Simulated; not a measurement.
# Si (diamond structure), cut as disc in (001) centred on a ring, 48 Si atoms under an ending of 48 H atoms, 1.23 nm across, dimers on {100} faces

Level of theory: PBE (plane waves to 420 eV, PAW).

k-points: zone centre alone; occupations: Fermi-Dirac, 0.020 eV; spin polarisation not allowed. Scalar-relativistic, no spin-orbit coupling.

 The relaxation kept the symmetry of its start, so a lower minimum of less symmetry isn't excluded.

Levels round the gap, from the highest filled one. The participation number counts the atoms that a level spreads over, the last column its weight on the outer atoms and the ending.

```csv
level,E (eV),participation number,weight
"filled, level 113",-0.63,31,0.74
"filled, level 114",-0.56,40,0.79
"filled, level 115",-0.54,26,0.67
"filled, level 116",-0.53,27,0.66
"filled, level 117",-0.47,37,0.74
"filled, level 118",-0.42,26,0.43
"filled, level 119",-0.26,23,0.60
"filled, level 120",0.00,29,0.46
"empty, level 121",2.49,40,0.72
"empty, level 122",2.84,33,0.71
"empty, level 123",2.85,41,0.65
"empty, level 124",2.90,52,0.69
"empty, level 125",3.03,56,0.67
"empty, level 126",3.06,40,0.71
"empty, level 127",3.11,56,0.74
"empty, level 128",3.22,52,0.77
```
